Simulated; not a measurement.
Structure of liquid or glassy (it is in mid-quench) Ge24S48 (periodic cell): The frame is taken from the quench, at a set temperature of 630 K (mean kinetic temperature of the ramp that ends there 728 K), run with the CHGNet potential and a short-range wall. The volume is set by the preparation, not predicted. It is a model cell: composition and starting density were chosen by hand, and all elements were melted together. Levels lie close to the Fermi energy in this frame, and no moments were tried. The stretch lasted under a few ps.

```xyz
72
Lattice="12.6301 0.0000 0.0000 0.0000 12.6301 0.0000 0.0000 0.0000 12.6301" Properties=species:S:1:pos:R:3 pbc="T T T"
Ge     4.8390     3.2360    11.8641
Ge     3.0342     4.2566     2.5918
Ge     9.3901     7.4525     3.4413
Ge     7.5782    11.3963     6.4479
Ge     6.5911     7.0672     2.4523
Ge     4.0243     7.1738     4.9971
Ge     2.1489     1.0503     5.4605
Ge     9.7642     3.2825     0.1853
Ge     7.7227    12.3862     9.2959
Ge     4.0947     7.4217     0.8170
Ge    10.6374     1.2862     2.0765
Ge    10.6128     4.0881     9.3589
Ge    11.1864     7.6788     9.4443
Ge     8.0922     8.8532     8.8779
Ge     2.9412    10.3247     5.7765
Ge     1.1370     8.5221     7.1493
Ge    10.8620     0.5793    10.2328
Ge     0.2480    11.6660     0.4888
Ge     3.5045    10.5565    12.4123
Ge     1.0628     6.3780    10.4546
Ge    12.4316     8.1012     1.7453
Ge     9.7066    11.1321     2.8660
Ge     4.5162     0.4534    11.2612
Ge     6.2176     0.9878     2.3428
S      2.2039    11.0500     1.5129
S      5.5951    11.4760    12.2237
S      6.0873     8.0194     9.5065
S      4.0836     5.2027    11.0106
S      3.9966     8.5224    11.5700
S     12.5125     7.8523    11.5950
S      0.9919     3.4468     3.3882
S      8.3192     6.8403     7.4841
S      2.0004     8.3321     4.8901
S      9.0463    12.3572     1.2112
S      6.7756     0.4758     4.5459
S      4.9858     8.4157     2.8472
S      6.2622    11.4665     3.3212
S      7.7564     6.2522     4.3514
S     12.2483     5.4030     8.4950
S      3.9035     1.3541     2.2181
S      4.0079     2.3918     5.7088
S     10.8577     2.5913     7.5164
S      9.2007     0.3208     7.3640
S     11.3835     2.9723    11.1771
S      3.5505    12.0998     4.6364
S     12.1505     1.2942     8.6097
S     10.3046     3.4009     2.1914
S      3.2652     1.5514     0.3078
S      2.1678     4.7203     4.5734
S      2.2585     6.4055     1.5302
S      9.0365     9.6033     4.3175
S      5.5460     5.7358     0.8744
S      1.3109    10.7064     7.3873
S      9.6559     5.3389    12.1489
S      8.3847     7.5052     1.2702
S      6.3931     6.4796     7.8816
S     11.4720     7.1631     3.7673
S      4.7412     8.9738     6.2772
S     10.9040     0.2400     4.1215
S      2.2343     7.2286     8.4355
S      8.7153    10.6142    10.3126
S      2.5912    11.5963    10.6588
S      6.0246    12.0491     8.0125
S     12.1851    11.4859    10.9488
S      8.7279     4.9196    10.2955
S      5.0320     2.1414     9.9130
S      1.8247     4.6362    11.4551
S      8.5542     1.2252    10.7926
S     11.3609    10.0462     1.2520
S      2.5548     2.8387     7.0812
S     11.5763     8.2416     7.2446
S     12.5390     0.9876     1.0354
```

These are PBE, scalar-relativistic without spin-orbit coupling (plane waves to 420 eV, PAW) values and carry that method's errors. Sampling: one k-point at (1/4, 1/4, 1/4); Fermi-Dirac width 0.1 eV; no spin polarisation. One k-point is coarse where levels lie close to the Fermi energy, as here: forces can move by some tenths of an eV/Å on a denser mesh.

### Question
What static pressure (without the ions' kinetic part) does the frame have on this sampling and cutoff?

### Answer
2.32 GPa

### Question
Give the DFT forces beside those of the CHGNet potential, and the mean absolute difference of the components.

### Answer

```tsv
atom	Fx	Fy	Fz	Fx CHGNet	Fy CHGNet	Fz CHGNet
Ge1	1.38	0.61	1.72	0.14	0.62	0.19
Ge2	1.01	0.04	-1.32	0.58	0.22	-1.17
Ge3	-0.97	1.02	-1.00	-1.20	0.57	-0.63
Ge4	0.86	0.54	-0.07	0.72	0.40	0.12
Ge5	1.51	-2.19	-0.13	1.28	-1.33	0.06
Ge6	0.55	-0.01	0.36	0.31	-0.05	0.26
Ge7	-1.45	1.03	-0.16	-0.53	0.45	0.23
Ge8	-2.48	-1.73	-2.99	-0.86	-0.62	-2.28
Ge9	2.13	0.16	-1.06	1.66	0.26	-0.21
Ge10	-0.82	-1.38	1.17	-0.20	-0.27	0.58
Ge11	-0.85	-2.46	1.60	-0.60	-2.23	1.14
Ge12	0.49	-0.24	-0.54	0.46	-0.11	-0.46
Ge13	-1.13	-0.55	-0.30	-0.01	-0.39	-0.20
Ge14	0.20	0.42	-0.34	-0.45	-0.14	0.02
Ge15	0.59	-0.11	0.21	0.31	-0.35	0.46
Ge16	-1.41	-0.04	-0.37	-0.49	-0.08	-0.15
Ge17	-1.12	0.45	1.04	-0.44	0.22	0.69
Ge18	-0.12	-2.85	-1.15	0.10	-2.09	-0.81
Ge19	-0.09	0.24	-1.13	-0.14	0.20	-0.48
Ge20	-0.44	0.53	-1.78	-0.05	0.18	-1.12
Ge21	1.19	-1.17	0.21	0.70	-0.79	0.52
Ge22	1.66	0.23	1.29	1.07	0.32	0.68
Ge23	-1.86	-0.62	-1.02	-1.18	-0.62	-0.49
Ge24	1.10	0.07	-1.12	0.35	-0.04	-0.55
S25	0.03	-0.51	0.35	-0.17	-0.27	0.20
S26	0.90	-0.33	0.78	0.74	-0.15	0.46
S27	0.21	-0.60	-0.57	0.53	-0.50	-0.81
S28	-2.08	0.43	-0.16	-1.57	-0.63	0.08
S29	-0.32	0.26	0.25	-0.26	-0.08	-0.08
S30	0.36	-0.03	-0.50	0.07	-0.07	-0.62
S31	0.02	0.08	0.70	0.15	0.29	0.53
S32	0.36	-0.33	-0.33	0.06	-0.03	0.02
S33	-1.42	0.45	-0.27	-0.59	0.33	-0.05
S34	-0.30	1.47	-0.64	-0.25	0.49	-0.26
S35	-0.01	-0.40	0.37	-0.10	-0.37	-0.02
S36	-1.22	1.54	-0.03	-1.03	0.95	-0.05
S37	0.12	0.37	0.04	0.28	0.65	0.16
S38	-0.77	0.07	-0.47	-0.23	-0.05	-0.18
S39	-0.42	0.44	1.80	-0.21	0.32	0.98
S40	-0.86	-0.02	0.49	-0.01	0.05	0.51
S41	0.26	0.39	-0.11	0.12	0.18	0.23
S42	0.72	-0.29	1.31	0.17	0.25	0.66
S43	-1.59	-1.46	0.57	-1.22	-1.19	0.47
S44	1.69	-1.20	-0.17	0.42	-0.43	-0.03
S45	0.47	-1.60	0.08	0.05	-0.50	-0.03
S46	0.22	0.86	-2.05	-0.12	0.37	-0.63
S47	1.14	1.16	3.26	0.26	1.51	2.41
S48	-0.21	0.28	-0.40	-0.33	0.35	-0.53
S49	-0.86	0.23	0.76	-0.90	-0.01	0.61
S50	-0.28	0.88	0.12	-0.30	0.10	0.18
S51	-0.10	0.03	-0.13	-0.10	-0.18	-0.01
S52	0.84	0.20	0.43	0.45	-0.29	0.24
S53	0.98	0.35	-0.72	0.49	0.22	-0.29
S54	-0.71	1.77	-1.12	-0.16	0.90	-0.33
S55	0.96	0.84	0.88	0.56	0.60	0.40
S56	-0.06	0.52	0.70	0.05	0.70	0.74
S57	0.56	-0.55	-0.19	0.73	-0.09	-0.13
S58	0.09	0.47	0.30	-0.23	0.37	-0.05
S59	-0.81	-0.75	-1.23	-0.47	-0.41	-0.95
S60	1.27	-1.03	1.37	0.37	-0.54	0.92
S61	-0.35	-0.34	0.16	-0.14	-0.33	-0.19
S62	1.38	0.93	0.00	0.80	0.68	0.10
S63	-1.40	-0.06	0.51	-0.92	-0.10	-0.02
S64	-0.10	0.06	-0.05	-0.23	-0.04	0.00
S65	0.24	0.36	0.39	-0.14	0.01	-0.25
S66	-0.22	-1.14	-0.66	0.12	-0.11	-0.37
S67	1.61	-0.51	-0.50	1.48	0.15	-0.31
S68	0.02	0.02	0.02	0.38	-0.03	-0.44
S69	-1.11	1.07	0.73	-0.62	0.42	0.40
S70	0.12	-0.18	0.79	0.11	-0.24	-0.05
S71	0.01	0.74	-0.36	-0.28	0.23	-0.18
S72	0.64	3.07	0.38	0.66	2.18	0.15
```
(forces in eV/Å)
Mean absolute difference 0.376 eV/Å against an r.m.s. DFT component of 0.96 eV/Å.
